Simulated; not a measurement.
# TiO2 (Pbcn, No. 60; high-pressure phase)

Level of theory: PBEsol (plane waves, PAW).

Numerical settings: plane-wave cutoff 520 eV, 8×6×8 k mesh (along the axes of the cell as run), Fermi–Dirac smearing 0.01 eV, no spin polarisation, scalar-relativistic PAW data made under PBE.

Cell: relaxed with PBEsol: a = 4.538 Å, b = 5.495 Å, c = 4.879 Å, α = β = γ = 90.00°.

```yaml
band_gap: 2.66 eV (indirect)
smallest_direct_gap_on_the_k_points_sampled: 2.72 eV
```

Computed values are for the static lattice.

It cost about 70 core-seconds (a rough figure) of CPU time.

The program is a code for electronic structure.
